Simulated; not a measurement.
# Worked example: self-consistent single point of SiRu (P4mm, 2 atoms in the cell) in the unnamed code

Computed with LDA (PW92), default PAW files made with PBE (plane waves; the unnamed code).

Input as run:

Unnamed-code input:
```yaml
# SiRu
crystal:
  lattice:
    - [2.90153900, 0.00000000, 0.00000000]
    - [0.00000000, 2.90153900, 0.00000000]
    - [0.00000000, 0.00000000, 2.90153900]
  atoms:
    - { symbol: Si, position: [0.50000000, 0.50000000, 0.51723200] }
    - { symbol: Ru, position: [0.00000000, 0.00000000, 0.00000000] }
basis:
  ecutwfc: 420.0
kpoints:
  mp_grid: { grid: [11, 11, 11] }
hamiltonian:
  xc: lda
  pseudopotentials: { kind: paw }
scf:
  occupations: { method: fermi_dirac, width: 0.1 }
output:
  forces: true
  eigenvalues: true
  stress: true
```

The program printed (abridged):

```
WARN dft: RAYON_NUM_THREADS=1 ignored (pool sized by the plan → 1); use --threads N
Pseudopotentials: kind: paw
Pseudopotential: Si, paw, valence charge 4
Pseudopotential: Ru, paw, valence charge 16
Crystal: 2 atoms, lattice volume = 24.428 Å³
Basis set: ecut = 420 eV, 461 PW (Γ)
Bands: 14, of which v1, the nominal top of the filled ones, is band 10 counted from 1 (9 counted from 0)
Symmetry: 8 space group operations
Space group: P4mm (ITA 99), of the structure as read, at distance tolerance 2.9e-5 Å
k-points: 126 of 1331 (time reversal used)
PAW frozen core: Si, regenerated for the run's functional, and the local potential with it
PAW frozen core: Ru, regenerated for the run's functional, and the local potential with it
Initial density: superposition of atomic densities (neutral atoms: chi_scale 0, normalization atom), corrected by the library's trained network
Initial wavefunctions: pseudopotential atomic-orbital guess
Eigensolver: davidson
Functional: x = slater, c = lda
SCF iter   1: F=—  HF=-6368.352552 eV  |F-HF|=—  |Δ(HF+E_count)|=         —  Δρ=1.11e-2  dr2=3.53e-2  ethr=1.77e-3  ⟨swp⟩=5.2  Hψ=9832  notcnv=0
all-band conjugate gradients solve this SCF's bands
preconditioner: auto → none
SCF iter   2: F=—  HF=-6368.348214 eV  |F-HF|=—  |Δ(HF+E_count)|=   4.34e-3  Δρ=6.92e-3  dr2=1.55e-2  ethr=1.77e-4  ⟨swp⟩=1.0  Hψ=2772  notcnv=0
SCF iter   3: F=—  HF=-6368.344945 eV  |F-HF|=—  |Δ(HF+E_count)|=   3.27e-3  Δρ=6.67e-4  dr2=4.37e-5  ethr=7.77e-5  ⟨swp⟩=2.2  Hψ=2636  notcnv=0
SCF iter   4: F=—  HF=-6368.344927 eV  |F-HF|=—  |Δ(HF+E_count)|=   1.76e-5  Δρ=2.01e-4  dr2=7.21e-6  ethr=2.19e-7  ⟨swp⟩=2.1  Hψ=2950  notcnv=0
iter 5 did not close the SCF: its close was put off for the readings that it lacked (scf_convergence_deferred on its scf_iter line)
SCF iter   5: F=-6368.344926 eV  HF=-6368.344926 eV  |F-HF|=4.26e-8  |Δ(HF+E_count)|=   1.29e-6  Δρ=2.24e-5  dr2=6.52e-8  ethr=3.61e-8  ⟨swp⟩=2.9  Hψ=2881  notcnv=0
SCF iter   6: F=-6368.344926 eV  HF=-6368.344926 eV  |F-HF|=7.36e-9  |Δ(HF+E_count)|=   1.53e-8  Δρ=8.05e-6  dr2=1.00e-8  ethr=3.26e-10  ⟨swp⟩=2.3  Hψ=6596  notcnv=0
SCF 1 converged in 6 iterations: F = -6368.344926 eV  dr2 = 1.00e-8
SCF converged after 6 iterations
Free energy (F): -6368.344926 eV
Harris-Foulkes:  -6368.344926 eV  (|F-HF|=7.36e-9)
Internal energy: -6368.332506 eV  (E = F + TS)
E sigma→0 (E₀):  -6368.338716 eV
Entropy (-TS):   -0.012420 eV (-6.210 meV/atom)
Fermi energy:    19.883563 eV
--- Per-component energies (eV) ---
  E_band       = -65.105776
  E_kinetic    = 564.671166
  E_local      = -1640.634371  (includes V_loc(G=0)·N_el)
  E_nonlocal   = 375.036651
  E_hartree    = 577.802896
  E_xc         = -248.205615
  E_vxc        = -291.156590  (∫ρ·V_xc dr)
  E_paw        = -3828.155184  (= ΣΔE_a)
  E_vpaw       = -228.628999  (= ΣTr[D̂ρ^β])
  E_aug_tail   = -0.000244  (compensation charges beyond the density's cutoff)
  E_ewald      = -2169.503819
  E_core_change = 0.656016  (= ΣΔE_core)
  E_smearing   = -0.012420  (= −TS)
  E_closure    = 0.000000  (closes the sum)
  Σ components = -6368.344926   (vs F -6368.344926, Δ=0.00e0)
--- Forces (eV/Å), atoms counted from 1 ---
  atom   1  Si     0.00000000     0.00000000    -0.22361095
  atom   2  Ru     0.00000000     0.00000000     0.22371388
  max |Σ_I F_I| component: 1.03e-4 eV/Å
--- Stress (GPa, compression-positive) ---
       -2.000200       0.000000       0.000000
        0.000000      -2.000200       0.000000
        0.000000       0.000000      -2.037475
  P = ⅓ Tr σ = -2.0126 GPa (-20.126 kbar)
  The stress holds the Pulay correction. Without it, at fixed plane waves, as pw.x and ABINIT print it: P = -2.0576 GPa
--- Band table (eV; the first three rows and the last of 126) ---
  k-point 0: bands = ["-53.0901", "-23.0801", "-23.0801", "-23.0773", "6.4100", "14.4216", "14.4227", "18.7852", "18.7880", "18.7880", "22.3661", "22.3661", "22.3746", "29.2282"]
  k-point 1: bands = ["-53.0881", "-23.1016", "-23.0780", "-23.0780", "6.5737", "14.4400", "14.4885", "18.4484", "18.4484", "18.8115", "21.8076", "22.8209", "22.8209", "28.8308"]
  k-point 2: bands = ["-53.0829", "-23.1665", "-23.0723", "-23.0723", "7.0532", "14.3568", "14.6759", "17.7617", "17.7617", "18.8830", "20.8186", "23.8621", "23.8621", "27.8404"]
  k-point 125: bands = ["-53.0196", "-23.2997", "-23.2992", "-23.2963", "12.2483", "12.5692", "12.5756", "16.9308", "20.0782", "20.0817", "21.6884", "22.8294", "22.8407", "26.4763"]
```

The run converged in 6 iterations.

The starting cell comes from a database of computed structures (which also holds hypothetical and non-ambient phases and stackings), without a prior relaxation at this level. Its lattice was rescaled by up to half a per cent. One atom was moved a little off its site on purpose. Spin polarisation is off. The unnamed code's pressure includes its estimate of the finite-basis (Pulay) stress.
